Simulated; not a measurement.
A periodic model of amorphous Li₃W₁₆O₄₈:

```xyz
67
Lattice="10.1108 0.0000 0.0000 0.0000 10.1108 0.0000 0.0000 0.0000 10.1108" Properties=species:S:1:pos:R:3 pbc="T T T"
Li     9.3817     0.5827     4.3966
Li     9.5989     5.8187     7.4790
Li    10.0526     6.1653     2.3779
W      1.5456     7.3820     9.5067
W      2.0468     3.8664     2.8426
W      5.1719     4.2602     7.9026
W      5.1657     6.6133     9.8484
W      1.8223     8.5427     3.9870
W      3.7483     1.0197     2.3285
W      6.1537     9.6835     4.9912
W      8.4380     9.2129     7.9134
W      6.6348     6.8280     2.6233
W      1.7147     0.9075     9.1206
W      8.5839     2.8310     8.7976
W      6.3786     9.3822     0.7204
W      7.9105     2.4361     2.2433
W      5.0230     3.8827     4.2455
W      3.2793     1.2521     6.4862
W      2.1825     6.4196     6.6776
O      9.9323     9.9727     7.4407
O      5.7672     6.3176     8.1521
O      4.8505     0.2949     3.6353
O      9.3629     3.9858     7.7743
O      5.2093     7.9023     1.4731
O      6.8674     3.2580     3.5049
O      4.8131     0.3900     0.9217
O      3.2698     7.1650    10.0587
O      5.6655     4.3153     5.9385
O      0.2178     9.0846     4.4177
O      9.3748     1.8442     2.9622
O      7.9798     1.5358     7.7793
O      0.7724     5.7630     5.9004
O      8.9580     7.5500     8.1877
O      2.6002     9.5934     2.6590
O      2.8351     7.5759     5.2941
O      1.8347     8.0105     7.6258
O      7.0712     1.0259     1.5688
O      2.5803     1.4893     0.4343
O      1.3606     5.8365     8.4755
O      4.9983     0.2467     6.2558
O      7.2785     9.0607     6.4814
O      3.9607     2.4684     5.2647
O      1.4761     7.1373     3.0287
O      0.4191     4.4164     3.1523
O      4.5158     2.7025     2.6804
O      0.3829     6.9300     0.6058
O      7.8569     9.7996     9.6108
O      3.2588     4.6716     4.0590
O      5.5908     5.4606     3.3545
O      8.3243     3.3045     0.6586
O      1.8486     2.0373     7.4333
O      6.8223     3.7697     8.5441
O      6.1271     8.0481     4.1253
O      6.5550     6.0051     0.8245
O      5.8208     8.4332     9.3205
O      7.4469     0.6104     4.4505
O      8.2518     6.3295     2.9928
O      3.5374     5.2638     7.0282
O      1.2371     9.3363     9.7331
O      3.2034     0.2117     8.1851
O      4.4868     4.8030     9.5791
O      2.1035     2.0063     2.9338
O      2.4005     4.3937     1.2449
O      7.4926     8.5992     1.9184
O      2.4286     0.1747     5.3769
O      0.0583     1.8648     9.3592
O      4.4548     2.6552     7.7778
```

Level of theory: PBE, scalar-relativistic without spin-orbit coupling (plane waves to 420 eV, PAW). The usual formal charges leave 3 electrons over. In the spin-polarised run on a 2×2×2 mesh, bands cross the Fermi energy, so the cell has no gap there.

The cell was made by melting and quenching with the CHGNet potential and then relaxed with DFT. O atoms were pushed apart under 1.9 Å during the dynamics, to hinder bonds among them. The hot cell started wider than the set density and was brought back towards it in steps. It is the lowest in DFT energy of 2 quenches. It is a model cell: composition and starting density were chosen by hand, and all elements were melted together. No dispersion term was used. Its density started from a set value of 6.85 and ended at 5.99 g/cm³. The quench (nominally 280 K/ps over its main leg) was far faster than any real one, so the model tends to hold more defects than a real film. A cell of this size samples the disorder only roughly. The volume was free in the relaxation, at fixed shape. Stress components on the final sampling reach 1.0 GPa. On a 2×2×2 Γ-centred mesh force components of up to 0.49 eV/Å stay, since the relaxation ran on the zone centre alone.

Neighbours within Li-Li 2.86 Å, Li-W 2.95 Å, Li-O 2.33 Å, W-W 3.04 Å, W-O 2.54 Å, O-O 1.58 Å count as bonded. Two cations that share two anions don't count as bonded, nor two that share one unless they lie closer than Li-Li 2.78 Å, Li-W 2.87 Å, W-W 2.95 Å.

Task: Give the coordination numbers, mean bond lengths and angles.

Result: 
```json
{
 "Mean coordination of Li by anions": "3.67 (1 with 3, 2 with 4)",
 "Mean coordination of W by anions": "5.31 (2 with 4, 7 with 5, 7 with 6)",
 "Mean coordination of O": "2.00 (2 with 1, 44 with 2, 2 with 3)",
 "Mean W-O bond": "1.923 Å (spread 0.144 Å, 85 counted)",
 "Mean Li-O bond": "1.955 Å (spread 0.071 Å, 11 counted)",
 "Bond angle at Li": "mean 108.2°, spread 17.9°",
 "Bond angle at W": "mean 105.2°, spread 26.9°",
 "Bond angle at O": "mean 133.0°, spread 23.4°"
}
```

Task: Which atoms depart from the most common coordination of their element? For W, 5 and 6 are equally common; take 5.

Result: Li1 has 3 (O29 1.87 Å, O30 1.91 Å, O56 1.94 Å); W5 has 4 (O63 1.72 Å, O44 1.75 Å, O62 1.86 Å, O48 1.90 Å); W6 has 6 (O67 1.76 Å, O52 1.84 Å, O61 1.89 Å, O28 2.03 Å, O58 2.11 Å, O21 2.16 Å); W7 has 6 (O21 1.82 Å, O54 1.87 Å, O61 1.95 Å, O27 1.99 Å, O55 2.00 Å, O24 2.16 Å); W9 has 6 (O22 1.86 Å, O26 1.87 Å, O45 1.88 Å, O34 1.95 Å, O62 2.01 Å, O38 2.27 Å); W12 has 6 (O57 1.73 Å, O49 1.87 Å, O54 1.98 Å, O53 2.00 Å, O64 2.09 Å, O24 2.12 Å); W15 has 6 (O64 1.81 Å, O55 1.87 Å, O26 1.93 Å, O47 1.96 Å, O24 2.03 Å, O37 2.07 Å); W16 has 4 (O30 1.74 Å, O37 1.77 Å, O25 1.83 Å, O50 1.85 Å); W17 has 6 (O28 1.86 Å, O49 1.90 Å, O48 1.94 Å, O45 2.02 Å, O42 2.04 Å, O25 2.08 Å); W18 has 6 (O65 1.76 Å, O42 1.85 Å, O51 1.89 Å, O60 1.99 Å, O40 2.00 Å, O67 2.24 Å); O20 has 1 (W11 1.74 Å); O24 has 3 (W15 2.03 Å, W12 2.12 Å, W7 2.16 Å); O39 has 3 (W4 1.87 Å, W19 2.06 Å, Li2 2.12 Å); O63 has 1 (W5 1.72 Å).

Task: List the pairs of like atoms that count as bonded by the rules above.

Result: There are none by these rules.
